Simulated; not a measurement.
## A computed series for SiC: response to strain

The reference is SiC in the wurtzite structure (space group P6_3mc, No. 186; a = 3.0920 Å, c = 5.0743 Å). Axes: x lies along a and z along c of the hexagonal cell.

Strains are applied to the cell and any free atomic positions relax.

Computed with PBE (plane waves to 420 eV, PAW, scalar-relativistic without spin-orbit coupling).

Candidates:
(a) uniaxial strain ε_zz = −1.80 %
(b) uniaxial strain ε_zz = −0.60 %
(c) uniaxial strain ε_zz = −3.00 %
(d) uniaxial strain ε_zz = −2.40 %

Notes on the quantities. energy relative to the base: free energy F.

Q: Order them by energy relative to the base, highest first.

A: (c) uniaxial strain ε_zz = −3.00 % (+16 meV/atom), (d) uniaxial strain ε_zz = −2.40 % (+10 meV/atom), (a) uniaxial strain ε_zz = −1.80 % (+5.8 meV/atom), (b) uniaxial strain ε_zz = −0.60 % (+0.6 meV/atom)

No phonon test of stability was made.

The program is an electronic-structure code.
